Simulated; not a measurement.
A stack in vacuum: TaSe2 (1×1) on WTe2 (1×1), started at antiparallel, no shift (WTe2 trigonal-prismatic (1H), a metastable form; TaSe2 trigonal-prismatic (1H); facing atoms over hollows or bridges; layers strained to one cell).

The numbers are results of PBE+D3(BJ) (plane waves to 420 eV, PAW), not measurements. Scalar-relativistic, without spin–orbit coupling; the runs are not spin-polarised; with elements this heavy it can move edges by tenths of an eV. Its k-point mesh 15×15×1, Fermi–Dirac width 0.05 eV. A dipole correction is on.

Q: Predict its spacing, binding and band alignment.

A: 
```
Property                                                                                                                     Value
---------------------------------------------------------------------------------------------------------------  -----------------
gap between facing atomic planes                                                                                            3.09 Å
step of the vacuum level across the stack (top less bottom)                                                               +0.75 eV
in-plane strain of TaSe2 against the same sheet relaxed alone                                                               +2.1 %
interaction energy of the frozen layers                                                                               -36.9 meV/Å²
interaction energy without the D3 term at this geometry                                                                +2.3 meV/Å²
work functions of the lower and upper faces                                                                       4.72 and 5.47 eV
electron and hole barriers of WTe2, by shifting the isolated sheet's edges rigidly with the potential inside it  1.26 and -0.06 eV
work function of the free TaSe2 face                                                                                       5.42 eV
electron barrier by the Schottky–Mott rule, from the layers frozen as in the stack                                         1.98 eV
```
